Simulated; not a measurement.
Start of a relaxation of (BaS)3/(SnTe)15 rock salt (001) superlattice on BaS:

```xyz
36
Lattice="4.5457 0.0000 0.0000 0.0000 4.5457 0.0000 0.0000 0.0000 57.3492" Properties=species:S:1:pos:R:3 pbc="T T T"
Ba     0.0000     0.0000     0.0000
S      2.2728     2.2728     0.0000
Ba     2.2728     2.2728     3.2143
S      0.0000     0.0000     3.2143
Ba     0.0000     0.0000     6.4286
S      2.2728     2.2728     6.4286
Sn     2.2728     2.2728     9.6260
Te     0.0000     0.0000     9.6260
Sn     0.0000     0.0000    12.8064
Te     2.2728     2.2728    12.8064
Sn     2.2728     2.2728    15.9868
Te     0.0000     0.0000    15.9868
Sn     0.0000     0.0000    19.1672
Te     2.2728     2.2728    19.1672
Sn     2.2728     2.2728    22.3477
Te     0.0000     0.0000    22.3477
Sn     0.0000     0.0000    25.5281
Te     2.2728     2.2728    25.5281
Sn     2.2728     2.2728    28.7085
Te     0.0000     0.0000    28.7085
Sn     0.0000     0.0000    31.8889
Te     2.2728     2.2728    31.8889
Sn     2.2728     2.2728    35.0693
Te     0.0000     0.0000    35.0693
Sn     0.0000     0.0000    38.2498
Te     2.2728     2.2728    38.2498
Sn     2.2728     2.2728    41.4302
Te     0.0000     0.0000    41.4302
Sn     0.0000     0.0000    44.6106
Te     2.2728     2.2728    44.6106
Sn     2.2728     2.2728    47.7910
Te     0.0000     0.0000    47.7910
Sn     0.0000     0.0000    50.9714
Te     2.2728     2.2728    50.9714
Sn     2.2728     2.2728    54.1519
Te     0.0000     0.0000    54.1519
```

Computed with PBE (plane waves to 420 eV, PAW). Spin–orbit coupling is left out. Its k-point mesh 7×7×1, Fermi–Dirac width 0.01 eV.

Held fixed: cell quantities a, b, angles; free forces relaxed under 0.02 eV/Å.

What does it relax into, and how much energy is released?

The energy falls by 0.202 eV, and the end has space group P4/mmm, which the start had and the run cannot lower.

```xyz
36
Lattice="4.5457 0.0000 0.0000 0.0000 4.5457 0.0000 0.0000 0.0000 57.8806" Properties=species:S:1:pos:R:3 pbc="T T T"
Ba     0.0000     0.0000     0.0542
S      2.2728     2.2728     0.0241
Ba     2.2728     2.2728     3.2441
S      0.0000     0.0000     3.2441
Ba     0.0000     0.0000     6.4340
S      2.2728     2.2728     6.4641
Sn     2.2728     2.2728     9.6699
Te     0.0000     0.0000     9.8563
Sn     0.0000     0.0000    12.9982
Te     2.2728     2.2728    12.9099
Sn     2.2728     2.2728    16.1557
Te     0.0000     0.0000    16.1852
Sn     0.0000     0.0000    19.3823
Te     2.2728     2.2728    19.3682
Sn     2.2728     2.2728    22.5748
Te     0.0000     0.0000    22.5783
Sn     0.0000     0.0000    25.7812
Te     2.2728     2.2728    25.7788
Sn     2.2728     2.2728    28.9822
Te     0.0000     0.0000    28.9824
Sn     0.0000     0.0000    32.1844
Te     2.2728     2.2728    32.1844
Sn     2.2728     2.2728    35.3866
Te     0.0000     0.0000    35.3864
Sn     0.0000     0.0000    38.5875
Te     2.2728     2.2728    38.5899
Sn     2.2728     2.2728    41.7940
Te     0.0000     0.0000    41.7905
Sn     0.0000     0.0000    44.9864
Te     2.2728     2.2728    45.0005
Sn     2.2728     2.2728    48.2130
Te     0.0000     0.0000    48.1836
Sn     0.0000     0.0000    51.3706
Te     2.2728     2.2728    51.4589
Sn     2.2728     2.2728    54.6989
Te     0.0000     0.0000    54.5125
```
